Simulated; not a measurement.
SiF4 (I-43m, No. 217, 5 atoms in the cell; start mp-1818), treated with r²SCAN+rVV10 (PAW).

Settings: plane-wave cutoff 560 eV, 10×10×10 k mesh, Fermi–Dirac smearing 0.01 eV, scalar-relativistic PAW data made under PBE.

Computed at the level's own relaxed cell.

```
CELL_PARAMETERS angstrom
     -2.62007     2.62007     2.62007
      2.62007    -2.62007     2.62007
      2.62007     2.62007    -2.62007
ATOMIC_POSITIONS crystal
  Si 0.00000 0.00000 0.00000
  F  0.00000 0.65579 0.00000
  F  0.34421 0.34421 0.34421
  F  0.65579 0.00000 0.00000
  F  0.00000 0.00000 0.65579
```

**Question.** List the 17 lowest band energies at Γ above −25 eV (eV, relative to the valence band maximum), grouping those that round alike.

**Answer.** At Γ: -22.77, -21.60 (×3), -4.69, -3.59 (×3), -1.09 (×2), -0.84 (×3), -0.80 (×3), 8.80.

A start named mp-… is a Materials Project structure, which need not be a measured phase.
